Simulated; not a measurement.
A structure of hcp Sc (0 0 1) on cubic SrTiO3 (1 1 1) (film strained to the substrate, started from cuts of the bulks and a machine-learned relaxation; slabs Sr5Ti6O15 and Sc12, which can lie off the formulas) off equilibrium:

```yaml
crystal:
  lattice:
    - [5.56747, 0.00000, 0.01199]
    - [2.78373, 4.82157, -0.03321]
    - [3.53681, 0.99519, 23.90234]
  atoms:
    - { symbol: Sr, position: [0.60582, 0.73255, 0.10326] }
    - { symbol: Ti, position: [0.30602, 0.40866, 0.04528] }
    - { symbol: O, position: [0.11294, 0.23843, 0.08914] }
    - { symbol: O, position: [0.11936, 0.74703, 0.08575] }
    - { symbol: O, position: [0.62896, 0.23252, 0.08559] }
    - { symbol: Sr, position: [0.21834, 0.38295, 0.19667] }
    - { symbol: Ti, position: [0.91846, 0.05954, 0.14083] }
    - { symbol: O, position: [0.72887, 0.88031, 0.18728] }
    - { symbol: O, position: [0.72023, 0.38141, 0.18847] }
    - { symbol: O, position: [0.22266, 0.88692, 0.18804] }
    - { symbol: Sr, position: [0.83467, 0.03527, 0.28575] }
    - { symbol: Ti, position: [0.52859, 0.70983, 0.23726] }
    - { symbol: O, position: [0.32956, 0.54143, 0.28578] }
    - { symbol: O, position: [0.33894, 0.03683, 0.28513] }
    - { symbol: O, position: [0.83357, 0.53316, 0.28570] }
    - { symbol: Sr, position: [0.45047, 0.68778, 0.37460] }
    - { symbol: Ti, position: [0.14040, 0.36140, 0.33376] }
    - { symbol: O, position: [0.94893, 0.18158, 0.38300] }
    - { symbol: O, position: [0.94131, 0.68815, 0.38353] }
    - { symbol: O, position: [0.44768, 0.18843, 0.38298] }
    - { symbol: Sr, position: [0.06240, 0.34102, 0.46764] }
    - { symbol: Ti, position: [0.75098, 0.01396, 0.43036] }
    - { symbol: O, position: [0.55486, 0.84875, 0.48540] }
    - { symbol: O, position: [0.55917, 0.33718, 0.48310] }
    - { symbol: O, position: [0.04431, 0.84663, 0.48475] }
    - { symbol: Ti, position: [0.36119, 0.66710, 0.52573] }
    - { symbol: Sc, position: [0.01863, 0.37746, 0.61194] }
    - { symbol: Sc, position: [0.68196, 0.00986, 0.55348] }
    - { symbol: Sc, position: [0.36232, 0.70014, 0.63247] }
    - { symbol: Sc, position: [0.62078, 0.43576, 0.73855] }
    - { symbol: Sc, position: [0.28210, 0.12538, 0.72496] }
    - { symbol: Sc, position: [0.92382, 0.78574, 0.72754] }
    - { symbol: Sc, position: [0.89133, 0.43570, 0.84354] }
    - { symbol: Sc, position: [0.53585, 0.08907, 0.84205] }
    - { symbol: Sc, position: [0.18861, 0.79144, 0.83609] }
    - { symbol: Sc, position: [0.45229, 0.46167, 0.93905] }
    - { symbol: Sc, position: [0.00281, 0.09153, 0.01753] }
    - { symbol: Sc, position: [0.77497, 0.77568, 0.95870] }
```

These are PBE (plane waves to 420 eV, PAW) values and carry that method's errors. Spin–orbit coupling is left out; the runs are not spin-polarised. Its k-point mesh 7×7×1, Fermi–Dirac width 0.05 eV.

**Question.** What forces act on the atoms (eV/Å, in the order given), and what is the pressure?

**Answer.** 
```
atom      Fx      Fy      Fz
----  ------  ------  ------
Sr1   -0.049  -0.032   0.058
Ti2    0.521   0.347   1.638
O3    -0.205  -0.163  -0.539
O4    -0.010   0.342  -0.205
O5     0.385  -0.232  -0.086
Sr6    0.017   0.012  -0.126
Ti7   -0.201  -0.038   0.751
O8    -0.024  -0.020  -0.127
O9     0.014   0.048  -0.136
O10    0.026  -0.006  -0.132
Sr11  -0.006   0.004  -0.014
Ti12   0.043   0.021   0.138
O13   -0.016  -0.020   0.018
O14   -0.015   0.026   0.024
O15    0.029  -0.019   0.006
Sr16   0.016   0.016   0.093
Ti17   0.017   0.010  -0.140
O18    0.062   0.035   0.099
O19    0.017  -0.051   0.161
O20   -0.052   0.058   0.133
Sr21  -0.022   0.000  -0.031
Ti22  -0.198  -0.109  -0.774
O23    0.385   0.279   0.020
O24    0.001  -0.285   0.409
O25   -0.231   0.157   0.359
Ti26   0.376   0.176  -1.641
Sc27   0.010  -0.050   0.843
Sc28  -0.027  -0.108  -0.476
Sc29  -0.410  -0.037   0.835
Sc30   0.029  -0.078   0.234
Sc31   0.006  -0.105   0.179
Sc32   0.027   0.094  -0.092
Sc33  -0.080   0.003   0.063
Sc34   0.047  -0.034  -0.288
Sc35   0.016  -0.012  -0.076
Sc36  -0.336  -0.017  -0.907
Sc37  -0.163  -0.122   0.491
Sc38  -0.001  -0.091  -0.763
```

Pressure: -0.26 GPa.
